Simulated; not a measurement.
Band offsets of MgSe less InP at a (11-20) junction, both in the wurtzite type (InP and MgSe held in this type, which need not be the stable form) on the lattice of InP, plain interfaces, from a 7/7 superlattice relaxed at PBE. Every level ran on that geometry; hybrids on coarser meshes.

Methods: PBE (plane waves to 420 eV, PAW); HSE06 (plane waves to 420 eV, PAW). Geometries and values that name no level are of the first. Spin–orbit coupling is left out; PBE gaps are too small against experiment. Its k-point mesh 4×4×1, Fermi–Dirac width 0.01 eV. HSE06 ran on meshes of its own (3×3×5, 3×3×1); its edges and gaps are taken over the mesh and over extra points off it, mostly where PBE has its edges.

```
level                     valence offset (eV)  conduction offset (eV)  alignment
------------------------  -------------------  ----------------------  ---------
PBE                                     -1.22                       –          –
HSE06 edges, PBE line-up                  ___                     ___        ___
HSE06                                     ___                     ___          –
```

Problem. Some entries are withheld; supply them.

Solution. 
- HSE06 edges, PBE line-up, valence offset (eV): -1.46
- HSE06 edges, PBE line-up, conduction offset (eV): +0.83
- HSE06 edges, PBE line-up, alignment: type I
- HSE06, valence offset (eV): -1.44
- HSE06, conduction offset (eV): +0.86

Against the last row, PBE's valence offset differs by +0.22 eV (PBE less that row).
